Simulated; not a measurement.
CsSnBr3, alloy series

The parent structure is CsSnBr$_{3}$ in the cubic perovskite structure (space group Pm-3m, No. 221; a = 5.896 Å).

The other end (x = 1) is LiSnBr₃ in the cubic perovskite structure (space group Pm-3m, No. 221; a hypothetical phase, not in the database extracts checked): 39.44 Å³/atom, gap 0.50 eV; this end may not be an ambient phase.

Li replaces a fraction x of Cs; each row is one arrangement (x, atoms in the cell, starting space group or random), fully relaxed, except that the Fm-3m cell kept its starting volume, interpolated between the two ends (residual pressure about -0.02 GPa).

The values are results of PBE/PAW, scalar-relativistic without spin-orbit coupling, earlier PAW set, not measurements.

Notes on the quantities. bowing parameter b of this ordering: Eg = [1−x] Eg[0] + x Eg[1] − b x [1−x]; gap character: in this cell's own zone, which can be folded.

```tsv
change	bowing parameter b of this ordering	gap character	volume per atom
base	–	–	41.00 Å³
x(Li) = 0.5, 10 atoms, P4/mmm (arrangement B: Li and Cs in alternating columns along c)	0.0 eV	direct at Z	40.16 Å³
x(Li) = 0.5, 10 atoms, P4/mmm (arrangement A: Li and Cs in alternating layers along c)	-0.2 eV	direct at M	40.13 Å³
x(Li) = 0.5, 10 atoms, Fm-3m	0.0 eV	?	40.22 Å³ (starting value)
```

Question: One entry is withheld; work it out.

Answer: 
- x(Li) = 0.5, 10 atoms, Fm-3m, gap character: direct at Γ

These are small ordered cells, not random alloys; other orderings at the same x differ. No phonon test of stability was made. Many cubic perovskites are stable only at high temperature; tilts and polar distortions were not tested. Labels are those of the standard path for the cell's own space group.
